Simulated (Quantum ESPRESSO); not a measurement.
Output of a Quantum ESPRESSO run (abridged):

```
     G-vector sticks info
     --------------------
     sticks:   dense  smooth     PW     G-vecs:    dense   smooth      PW
     Sum         847     673    199                98435    70427   10913

     bravais-lattice index     =            4
     lattice parameter (alat)  =       7.0255  a.u.
     unit-cell volume          =    1473.0223 (a.u.)^3
     number of atoms/cell      =           12
     number of atomic types    =            2
     number of electrons       =       156.00
     number of Kohn-Sham states=           80
     kinetic-energy cutoff     =      50.0000  Ry
     charge density cutoff     =     250.0000  Ry
     scf convergence threshold =      1.0E-10
     mixing beta               =       0.7000
     number of iterations used =            8  plain     mixing
     Exchange-correlation=  SLA  PW   PBX  PBC
                           (   1   4   3   4   0   0   0)

     crystal axes: (cart. coord. in units of alat)
               a(1) = (   1.000000   0.000000   0.000000 )
               a(2) = (  -0.500000   0.866025   0.000000 )
               a(3) = (   0.000000   0.000000   4.905183 )

     reciprocal axes: (cart. coord. in units 2 pi/alat)
               b(1) = (  1.000000  0.577350 -0.000000 )
               b(2) = (  0.000000  1.154701  0.000000 )
               b(3) = (  0.000000 -0.000000  0.203866 )

     ./zn_pbe_v1.uspp.F.UPF
     Pseudo is Ultrasoft, Zval = 20.0
     Using radial grid of  943 points,  6 beta functions with:
     Q(r) pseudized with  8 coefficients,  rinner =    1.100   1.100   1.100
                                                       1.100   1.100

     ./s_pbe_v1.4.uspp.F.UPF
     Pseudo is Ultrasoft + core correction, Zval =  6.0
     Using radial grid of  907 points,  6 beta functions with:
     Q(r) pseudized with  8 coefficients,  rinner =    1.300   1.300   1.300
                                                       1.300   1.300

     atomic species   valence    mass     pseudopotential
     Zn               20.00    65.38000     Zn( 1.00)
     S                 6.00    32.06000     S ( 1.00)

     12 Sym. Ops. (no inversion) found ( 6 have fractional translation)

   Cartesian axes

     site n.     atom                  positions (alat units)
         1        Zn     tau(   1) = (  -0.0000000   0.5773503   4.0872932  )
         2        Zn     tau(   2) = (   0.5000000   0.2886751   1.6347014  )
         3        Zn     tau(   3) = (   0.5000000   0.2886751   3.2710706  )
         4        Zn     tau(   4) = (  -0.0000000   0.5773503   0.8184789  )
         5        Zn     tau(   5) = (   0.0000000   0.0000000   2.4522974  )
         6        Zn     tau(   6) = (   0.0000000   0.0000000   4.9048891  )
         7        S      tau(   7) = (  -0.0000000   0.5773503   4.6997544  )
         8        S      tau(   8) = (   0.5000000   0.2886751   2.2471626  )
         9        S      tau(   9) = (   0.5000000   0.2886751   3.8834828  )
        10        S      tau(  10) = (  -0.0000000   0.5773503   1.4308911  )
        11        S      tau(  11) = (   0.0000000   0.0000000   3.0662792  )
        12        S      tau(  12) = (   0.0000000   0.0000000   0.6136875  )

     number of k points=     4
                       cart. coord. in units 2pi/alat
        k(    1) = (   0.0000000   0.0000000   0.0000000), wk =   0.1250000
        k(    2) = (   0.0000000   0.2886751   0.0000000), wk =   0.7500000
        k(    3) = (   0.0000000  -0.5773503   0.0000000), wk =   0.3750000
        k(    4) = (   0.2500000   0.4330127   0.0000000), wk =   0.7500000

     Dense  grid:    98435 G-vectors     FFT dimensions: (  36,  36, 180)

     Smooth grid:    70427 G-vectors     FFT dimensions: (  32,  32, 160)

     Initial potential from superposition of free atoms

     starting charge     155.9989, renormalised to     156.0000

     Self-consistent Calculation

     iteration #  1     ecut=    50.00 Ry     beta= 0.70
     Davidson diagonalization with overlap
     ethr =  1.00E-02,  avg # of iterations =  2.5

     Threshold (ethr) on eigenvalues was too large:
     Diagonalizing with lowered threshold

     Davidson diagonalization with overlap
     ethr =  4.15E-04,  avg # of iterations =  2.8

     total energy              =   -2914.29968284 Ry
     estimated scf accuracy    <       0.65074265 Ry

     iteration #  2     ecut=    50.00 Ry     beta= 0.70
     Davidson diagonalization with overlap
     ethr =  4.17E-04,  avg # of iterations =  4.2

     total energy              =   -2914.45392989 Ry
     estimated scf accuracy    <       0.52602287 Ry

     iteration #  3     ecut=    50.00 Ry     beta= 0.70
     Davidson diagonalization with overlap
     ethr =  3.37E-04,  avg # of iterations =  2.0

     total energy              =   -2914.56912642 Ry
     estimated scf accuracy    <       0.01758727 Ry

   [... 8 blocks of this kind left out ...]

     iteration # 12     ecut=    50.00 Ry     beta= 0.70
     Davidson diagonalization with overlap
     ethr =  1.12E-11,  avg # of iterations =  2.0

     total energy              =   -2914.57360641 Ry
     estimated scf accuracy    <          1.6E-09 Ry

     iteration # 13     ecut=    50.00 Ry     beta= 0.70
     Davidson diagonalization with overlap
     ethr =  9.97E-13,  avg # of iterations =  3.8

     End of self-consistent calculation

          k = 0.0000 0.0000 0.0000 (  8699 PWs)   bands (ev):

  -117.1869-117.1869-117.1844-117.1844-117.1703-117.1703 -71.3564 -71.3564
   -71.3547 -71.3547 -71.3547 -71.3547 -71.3528 -71.3528 -71.3528 -71.3528
   -71.3528 -71.3528 -71.3402 -71.3402 -71.3383 -71.3383 -71.3383 -71.3383
    -5.8044  -5.5768  -5.5628  -5.0375  -5.0239  -4.7128   1.2291   1.2496
     1.2500   1.2548   1.2548   1.2756   1.2756   1.3042   1.3042   1.3446
     1.3446   1.3594   1.3594   1.3598   1.3731   1.3781   1.3781   1.8305
     1.8305   1.8340   1.8340   1.8487   1.8487   1.8556   1.8556   1.8822
     1.8822   1.8940   1.8940   2.0006   2.1586   3.7572   3.7741   6.1419
     6.1649   6.9524   6.9524   7.1745   7.1745   7.1800   7.1800   7.6667
     7.6667   7.6787   7.6787   7.9233   7.9544   7.9544  10.4397  11.3090

          k = 0.0000 0.2887 0.0000 (  8788 PWs)   bands (ev):

  -117.1869-117.1869-117.1844-117.1844-117.1703-117.1703 -71.3564 -71.3564
   -71.3549 -71.3549 -71.3548 -71.3547 -71.3530 -71.3530 -71.3529 -71.3528
   -71.3528 -71.3528 -71.3402 -71.3402 -71.3385 -71.3384 -71.3383 -71.3383
    -5.3596  -5.1697  -5.1568  -4.7364  -4.7224  -4.4874   1.1731   1.1879
     1.2490   1.2990   1.3310   1.3327   1.3352   1.3622   1.3652   1.3776
     1.3916   1.4339   1.4606   1.4745   1.4838   1.5091   1.5255   1.7637
     1.7874   1.8222   1.8245   1.8394   1.8433   1.8496   1.8826   1.8830
     1.8985   1.9151   1.9296   2.1717   2.7006   3.7640   3.7932   4.7210
     4.8109   4.8249   5.4491   5.4900   5.5661   6.1028   6.3954   6.4085
     6.5648   6.7457   7.0597   7.0675   7.3724   7.4450  11.7242  11.9405

   [... 2 blocks of this kind left out ...]

     highest occupied, lowest unoccupied level (ev):     7.9544   10.4397

!    total energy              =   -2914.57360641 Ry
     estimated scf accuracy    <          1.2E-11 Ry

     The total energy is the sum of the following terms:
     one-electron contribution =   -2668.69193767 Ry
     hartree contribution      =    1381.25232947 Ry
     xc contribution           =    -304.65931144 Ry
     ewald contribution        =   -1322.47468677 Ry

     convergence has been achieved in  13 iterations

     Forces acting on atoms (cartesian axes, Ry/au):

     atom    1 type  1   force =     0.00000000    0.00000000    0.00069247
     atom    2 type  1   force =    -0.00000000    0.00000000    0.00069247
     atom    3 type  1   force =     0.00000000   -0.00000000    0.00077823
     atom    4 type  1   force =    -0.00000000   -0.00000000    0.00077823
     atom    5 type  1   force =     0.00000000    0.00000000    0.00124811
     atom    6 type  1   force =    -0.00000000   -0.00000000    0.00124811
     atom    7 type  2   force =    -0.00000000   -0.00000000   -0.00080413
     atom    8 type  2   force =     0.00000000    0.00000000   -0.00080413
     atom    9 type  2   force =     0.00000000    0.00000000   -0.00095828
     atom   10 type  2   force =     0.00000000   -0.00000000   -0.00095828
     atom   11 type  2   force =     0.00000000   -0.00000000   -0.00095640
     atom   12 type  2   force =     0.00000000    0.00000000   -0.00095640

     Total force =     0.003201     Total SCF correction =     0.000006

          total   stress  (Ry/bohr**3)                   (kbar)     P=       90.07
   0.00062270   0.00000000  -0.00000000           91.60        0.00       -0.00
   0.00000000   0.00062270  -0.00000000            0.00       91.60       -0.00
  -0.00000000  -0.00000000   0.00059147           -0.00       -0.00       87.01

   JOB DONE.
```

Q: Write an input that gives this output.

A: Other spellings and defaults could give the same log, and not every line can be read from it. The input that was run (DFT, PBE, plane waves, GBRV 1.5 ultrasoft (PBE) pseudopotentials):

```fortran
&CONTROL
   calculation = 'scf'
   prefix = 'ZnS'
   outdir = './tmp'
   pseudo_dir = './'
   tprnfor = .true.
   tstress = .true.
/
&SYSTEM
   ibrav = 4
   A = 3.7177109019
   C = 18.2360540000
   nat = 12
   ntyp = 2
   ecutwfc = 50
   ecutrho = 250
   occupations = 'fixed'
   nbnd = 80
/
&ELECTRONS
   conv_thr = 1.0d-10
   mixing_beta = 0.7
/
ATOMIC_SPECIES
Zn    65.3800  zn_pbe_v1.uspp.F.UPF
S     32.0600  s_pbe_v1.4.uspp.F.UPF
ATOMIC_POSITIONS {crystal}
Zn    0.3333333333    0.6666666667    0.8332600000
Zn    0.6666666667    0.3333333333    0.3332600000
Zn    0.6666666667    0.3333333333    0.6668600000
Zn    0.3333333333    0.6666666667    0.1668600000
Zn    0.0000000000    0.0000000000    0.4999400000
Zn    0.0000000000    0.0000000000    0.9999400000
S     0.3333333333    0.6666666667    0.9581200000
S     0.6666666667    0.3333333333    0.4581200000
S     0.6666666667    0.3333333333    0.7917100000
S     0.3333333333    0.6666666667    0.2917100000
S     0.0000000000    0.0000000000    0.6251100000
S     0.0000000000    0.0000000000    0.1251100000
K_POINTS {automatic}
4 4 1  0 0 0
```

The starting cell comes from a database of computed structures (which also holds hypothetical and non-ambient phases and stackings), without a prior relaxation at this level. Its lattice was rescaled by a random factor within 2.5 % of one. With a pressure of about 9 GPa the cell is away from its equilibrium volume at this level.
